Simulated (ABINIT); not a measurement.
## Refining one setting for Ba₃H₁₂Ir₂ (P-3m1, 17 atoms in the cell)

```
CELL_PARAMETERS angstrom
      5.56404     0.00000     0.00000
     -2.78202     4.81860     0.00000
      0.00000     0.00000     8.99048
ATOMIC_POSITIONS crystal
  Ba 0.00000 0.00000 0.00000
  Ba 0.66667 0.33333 0.35830
  Ba 0.33333 0.66667 0.64170
  H  0.18702 0.81298 0.34695
  H  0.81298 0.18702 0.65305
  H  0.18702 0.37404 0.34695
  H  0.81298 0.62596 0.65305
  H  0.62596 0.81298 0.34695
  H  0.37404 0.18702 0.65305
  H  0.52751 0.05503 0.87248
  H  0.47248 0.94497 0.12752
  H  0.94497 0.47248 0.87248
  H  0.05503 0.52751 0.12752
  H  0.52751 0.47248 0.87248
  H  0.47248 0.52751 0.12752
  Ir 0.66667 0.33333 0.75985
  Ir 0.33333 0.66667 0.24015
```

Method: PBEsol, norm-conserving pseudopotentials (PseudoDojo nc-sr-04 PBEsol standard) (plane waves; ABINIT).

The starting cell comes from a database of computed structures (which also holds hypothetical and non-ambient phases and stackings), without a prior relaxation at this level. Its lattice was rescaled by a random factor within 2.5 % of one. Spin-orbit coupling is off. In the base run, with a pressure of about -4 GPa the cell is away from its equilibrium volume at this level.

Held fixed: pseudos = [Ba.upf, H.upf, Ir.upf]; occopt = 1; ngkpt = 6 6 3; nshiftk = 1; shiftk = 0 0 0; potentials = PseudoDojo nc-sr-04 PBEsol standard; nband = 41; kptopt = 1; nstep = 80; tolvrs = 1e-10.

ΔF is the free energy per atom less that of the last row (980 eV).

| ecut | ΔF (meV/atom) | pressure (GPa) | largest force (eV/Å) | gap on the mesh (eV) | plane waves | iterations |
|---|---|---|---|---|---|---|
| 381 eV | 710.8 | -27.88 | 0.253 | 2.993 | 4090 | 14 |
| 490 eV | 194.1 | -11.87 | 0.216 | 2.988 | 5958 | 16 |
| 599 eV | 50.9 | -6.56 | 0.207 | 2.983 | 8049 | 17 |
| 680 eV | 16.7 | -4.88 | 0.210 | 2.982 | 9720 | 19 |
| 789 eV | 3.2 | -3.99 | 0.212 | 2.981 | 12159 | 19 |
| 871 eV | 0.82 | -3.79 | 0.212 | 2.981 | 14107 | 19 |
| 980 eV | 0.00 | -3.72 | 0.213 | 2.981 | 16836 | 19 |

Gap on the mesh within 0.01 eV of the last row: from ecut = 490 eV on; the one before it is off by 0.012 eV. The value it settles on is 2.981 eV at this level of theory and with the other settings as held.

Largest force within 0.01 eV/Å of the last row: from ecut = 490 eV on; the one before it is off by 0.040 eV/Å. The value it settles on is 0.213 eV/Å at this level of theory and with the other settings as held.

The gap is read on the k-point mesh of the run and can differ from the gap over the whole zone at this level.
